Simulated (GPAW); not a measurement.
## A short convergence ladder for MnO (Fm-3m, 4 atoms in the cell)

```
CELL_PARAMETERS angstrom
      4.41780     2.20890     2.20890
      2.20890     4.41780     2.20890
      2.20890     2.20890     4.41780
ATOMIC_POSITIONS crystal
  Mn 0.00000 0.00000 0.00000
  Mn 0.50000 0.50000 0.50000
  O  0.25000 0.25000 0.25000
  O  0.75000 0.75000 0.75000
```
Moments meant for the start (each program seeds them in its own way; μB, in the order of the atoms Mn Mn O O): 5.0 -5.0 0.0 0.0.

Base method: PBE+U, GPAW PAW datasets PBE (gpaw-data 1.0.1) (plane waves; GPAW 25.7.0).

Base settings: spinpol = true; mode = pw; ecut = 950 eV; xc = PBE; setups = {Mn: :d,3.9}; kpts = 4 4 4; mesh shift (steps) = 0 0 0; occupations.name = fermi-dirac; occupations.width = 0.01 eV; nbands = -6.

Core times come from one kind of shared machine, to one figure; runs under 30 s give none. The relaxations at 0.1, 0.05 and 0.02 eV/Å took the same four steps, yet their relative times run from 0.6 to 1: differences of this size are machine noise, so the times show no trend with fmax. The number of steps is the better guide to cost here.

**The force threshold of a relaxation**

On MnO (R3m, 4 atoms in the cell): one atom moved by 0.15 angstrom.

In this ladder: convergence.density = 1e-05 e/electron; optimizer = BFGS.

The mesh stays at the base's, so the ladder's end is converged at best in this setting alone.

Only quantities that move along the ladder and can be compared are tabulated; the gap is left out on so coarse a mesh.

| fmax | free energy less the last step's (meV/atom) | largest force left (eV/Å) | relaxation steps | core time / last (rough) |
|---|---|---|---|---|
| 0.2 eV/Å | 0.77 | 0.1913 | 3 | 0.8 |
| 0.1 eV/Å | 0.00 | 0.0181 | 4 | 1 |
| 0.05 eV/Å | 0.00 | 0.0181 | 4 | 0.6 |
| 0.02 eV/Å | 0.00 | 0.0181 | 4 | 0.7 |
| 0.005 eV/Å | 0.00 | 0.0031 | 7 | 0.7 |
| 0.001 eV/Å | 0.00 | 0.0009 | 19 | 1 |

Coarsest fmax that holds the free energy within 0.5 meV/atom of the last step, with all finer ones: 0.1 eV/Å; the step before is off by 0.77 meV/atom.

Coarsest fmax that holds the largest force left within 0.005 eV/Å of the last step, with all finer ones: 0.005 eV/Å; the step before is off by 0.017 eV/Å.

On the base run: the starting cell has typed, rounded lattice constants, without a prior relaxation at this level. Its lattice was rescaled by up to half a per cent. The magnetic order is the one reached from the typed start; others were not searched systematically. With U or open f shells several self-consistent states can exist.
